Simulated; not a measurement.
## Zone-centre phonon calculation of Sr₄N₃ (C2/m, 7 atoms in the cell) at several settings

```
Sr4N3
1.0
    6.80469    -1.95773     0.00000
    6.80469     1.95773     0.00000
   -2.91135     0.00000     5.87875
Sr N
4 3
Direct
  0.36850   0.36850   0.55457
  0.63150   0.63150   0.44543
  0.86235   0.86235   0.00280
  0.13765   0.13765   0.99720
  0.22484   0.22484   0.71155
  0.77516   0.77516   0.28845
  0.50000   0.50000   0.00000
```

Base: LDA (PW92), default PAW files made with PBE run with an electronic-structure code. Its settings: basis.ecutwfc = 30.9 Ry; kpoints.mp_grid.grid = 5 5 3; hamiltonian.xc = lda; hamiltonian.pseudopotentials = {kind: paw} (the program's default PAW files); scf.occupations.method = methfessel_paxton; scf.occupations.width = 0.0073 Ry. Starting volume 22.38 Å³ per atom.

Each line gives the change from the base single point and the result:

- phonons.method: default → dfpt: zone-centre frequencies (cm⁻¹; negative means imaginary) 0, 0, 0, 80, 81, 92, 96, 105, 114, 151, 154, 167, 187, 222, 227, 228, 230, 241, 260, 341, 364.
- kpoints.mp_grid.grid: 5 5 3 → 3 3 2; phonons.method: default → dfpt: zone-centre frequencies (cm⁻¹; negative means imaginary) 0, 0, 0, 78, 82, 93, 99, 109, 115, 150, 156, 168, 191, 227, 227, 233, 235, 244, 260, 344, 366.

The starting cell comes from a database of computed structures (which also holds hypothetical and non-ambient phases and stackings), without a prior relaxation at this level. In the base run, with a pressure of about -5 GPa the cell is away from its equilibrium volume at this level.

The frequencies belong to this unrelaxed cell, where forces on the atoms reach 0.49 eV/Å. All runs are without spin polarisation. With 55 valence electrons, an odd number, the cell comes out as a metal with a hole in the N 2p bands, so a magnetic state may lie lower; none was tried. As a metal it has no LO-TO splitting.

Left out of this page: 1 run of the series outside the window shown, repeating another row's setting, or not comparable.

Keys are those of the program.
